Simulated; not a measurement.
Surface energy of the (10-12) surface of hcp Re in its 1x1 cell, outermost plane spacing 1.09 Å in the ideal cut, worked from total energies, which count from the potentials' own zero.

Method: PBEsol, at the PBE geometry (plane waves to 420 eV, PAW).

Set-up: 14 atoms, 10.9 Å thick at the start; mesh 13x6x1; 0.1 eV smearing; dipole correction on; single point; on the structure that PBE left under its start's symmetry; no spin, no spin-orbit, no U.

```
quantity                                               value
-------------------------------------------  ---------------
slab, Re14                                   -150312.7586 eV
bulk cell, Re2, on the slab's in-plane mesh   -21474.4701 eV
area of one face                                   18.243 Å²
```

Question: What surface energy follows, as the mean over the slab's two faces?

Answer: the slab holds N = 7 bulk cells, so E(slab) − N·E(bulk) = 8.532 eV. Divided by 2A = 36.49 Å² this is 233.9 meV/Å², and with 1 eV/Å² = 16.02 J/m², γ = 3.75 J/m².
